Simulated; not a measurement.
A computed series for WO3: pressure series

Start from WO3 (space group Pbcm, No. 57; a = 3.8859 Å, b = 7.6568 Å, c = 7.4766 Å; a cell from a computed database, its experimental status unchecked).

Cell and atoms are relaxed at each pressure.

Level of theory: DFT with PBEsol, PAW potentials and a 420 eV plane-wave cutoff, scalar-relativistic without spin-orbit coupling.

```tsv
variant	electron mass	volume per atom	band gap
base	2.5 mₑ along a, 0.29 mₑ along b, 0.19 mₑ along c (at Γ)	13.90 Å³	1.19 eV
pressure −2 GPa	2.5 mₑ along a, 0.30 mₑ along b, 0.20 mₑ along c (at Γ)	14.08 Å³	1.22 eV
pressure −1 GPa	2.5 mₑ along a, 0.30 mₑ along b, 0.19 mₑ along c (at Γ)	13.99 Å³	1.20 eV
pressure 0.3 GPa	2.5 mₑ along a, 0.29 mₑ along b, 0.19 mₑ along c (at Γ)	13.88 Å³	1.19 eV
pressure 0.7 GPa	2.5 mₑ along a, 0.29 mₑ along b, 0.19 mₑ along c (at Γ)	(withheld)	(withheld)
pressure 1.5 GPa	2.6 mₑ along a, 0.28 mₑ along b, 0.19 mₑ along c (at Γ)	13.78 Å³	1.17 eV
pressure 3 GPa	2.7 mₑ along a, 0.28 mₑ along b, 0.19 mₑ along c (at Γ)	13.67 Å³	1.15 eV
pressure 5 GPa	2.9 mₑ along a, 0.27 mₑ along b, 0.18 mₑ along c (at Γ)	13.53 Å³	1.14 eV
pressure 10 GPa	–	13.22 Å³	1.11 eV
```

Task: Some entries are withheld; estimate them.

Result: 
- pressure 0.7 GPa, volume per atom: 13.85 Å³
- pressure 0.7 GPa, band gap: 1.18 eV

Spin-orbit coupling, missing from the scalar runs, can matter with W. Load acts through the strain it causes; cell and atoms are relaxed under it. Effective masses come from finite differences of ±0.01 Å⁻¹. Stability against distortions was not tested. No other phases were tried under pressure.
